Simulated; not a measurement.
# Several settings converged on BaO2 (I4/mmm, 3 atoms in the cell)

```
BaO2
1.0
   -1.92860     1.92860     3.46635
    1.92860    -1.92860     3.46635
    1.92860     1.92860    -3.46635
Ba O
1 2
Cartesian
  0.00000   0.00000   0.00000
  0.00000   0.00000   2.71526
  0.00000   0.00000   4.21743
```

Base method: LDA (PW92), default PAW files made with PBE (plane waves).

Base settings: basis.ecutwfc = 30.9 Ry; kpoints.mp_grid.grid = 9 9 9; hamiltonian.xc = lda; hamiltonian.pseudopotentials = {kind: paw} (the program's default PAW files); scf.occupations.method = fermi_dirac; scf.occupations.width = 0.0007 Ry.

The count of work is k-points × plane waves × bands × iterations; it is no time. Core times come from one kind of shared machine, to one figure; runs under 30 s give none.

**Zone-centre phonons against the SCF threshold**

In this ladder: scf.occupations.method = fixed; scf.occupations.width = default; phonons.method = dfpt; phonons.dielectric = true; phonons.rigid_motions = translations.

The mesh stays at the base's, so the ladder's end is converged at best in this setting alone.

Only quantities that move along the ladder and can be compared are tabulated.

ε∞ and Born charges come from denser meshes that the program picks itself.

| scf.convergence.dr2_threshold | largest Born charge (mean of the diagonal) (e) | core time / last (rough) |
|---|---|---|
| 0.001 eV | 2.907 | 0.6 |
| 1e-05 eV | 2.855 | 0.6 |
| 1e-07 eV | 2.854 | 0.6 |
| 1e-11 eV | 2.854 | 1 |

Coarsest scf.convergence.dr2_threshold that holds the largest Born charge (mean of the diagonal) within 0.005 e of the last step, with all finer ones: 1e-05 eV; the step before is off by 0.053 e.

**The dielectric constant against the mesh**

In this ladder: scf.occupations.method = fixed; scf.occupations.width = default; dielectric = true; dielectric.field_mesh = kpoints.

Only quantities that move along the ladder and can be compared are tabulated.

| kpoints.mp_grid.grid | mean ε∞ |
|---|---|
| 3 3 3 | 3.489 |
| 5 5 5 | 3.561 |
| 8 8 8 | 3.568 |
| 18 18 18 | 3.568 |

Coarsest kpoints.mp_grid.grid that holds the mean ε∞ within 0.02 of the last step, with all finer ones: 5 5 5; the step before is off by 0.079.

**The size of the supercell around a displaced atom**

On BaO₂ (I4/mmm, 12 atoms in the cell), and larger cells.

Steps: 2 x 2 x 1 supercell, one O atom moved by 0.02 angstrom along z; 2 x 2 x 2 supercell, one O atom moved by 0.02 angstrom along z; and so on, with the mesh thinned in proportion.

Only quantities that move along the ladder and can be compared are tabulated.

| atoms | largest change of a force by the displacement (eV/Å) | count of work / last | core time / last (rough) |
|---|---|---|---|
| 12 | 0.3929 | 0.21 | 0.1 |
| 24 | 0.3967 | 0.22 | 0.1 |
| 54 | 0.3978 | 1.0 | 1 |

Smallest size that holds the largest change of a force by the displacement within 0.002 eV/Å: not settled: the last two steps still differ by 0.0011 eV/Å, over half the tolerance, so the ladder does not show it.

On the base run: the starting cell comes from a database of computed structures (which also holds hypothetical and non-ambient phases and stackings), without a prior relaxation at this level. Its lattice was rescaled by up to half a per cent. In the base run, with a pressure of about -9 GPa the cell is away from its equilibrium volume at this level.

Keys are those of the program.
